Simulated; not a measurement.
Start from Ti in the diamond structure (space group Fd-3m, No. 227; a = 5.679 Å; a hypothetical phase, not in the database extracts checked). Axes: x, y, z lie along the cube axes.

(Cell as relaxed with PBE.)

Levels (PAW): PBE (420 eV, spin-orbit coupling left out); PBEsol (420 eV, spin-orbit coupling left out).

Each level relaxes its own structure.

```
base                      PBE    PBEsol
-------------------  --------  --------
volume per atom      22.90 Å³  21.01 Å³
lattice parameter a   5.679 Å   5.519 Å
band gap                 zero      zero
```

One thing is altered: a free-standing slab of 4 layers (8 atoms, 2 a layer) is cut normal to [110], with 15 Å of vacuum and the in-plane cell held at bulk. On relaxing, at both levels, the outer layers sink almost into the layers beneath them, so the slab no longer has the diamond structure.

```
quantity                           PBE  PBEsol
-----------------------------  -------  ------
shortest interatomic distance  2.362 Å     [?]
band gap                          zero     [?]
```

Predict the PBEsol column.


- shortest interatomic distance, PBEsol: 2.287 Å
- band gap, PBEsol: zero

PBE's shortest interatomic distance lies 0.075 Å above PBEsol's (3.3 %); the two agree on the band gap. Neither level is exact; PBEsol is the comparison here, not a measurement.

Whether these cells are dynamically stable was not tested. All final runs are without spin polarisation. Ti has a high density of states at the Fermi level and may be magnetic at this level.
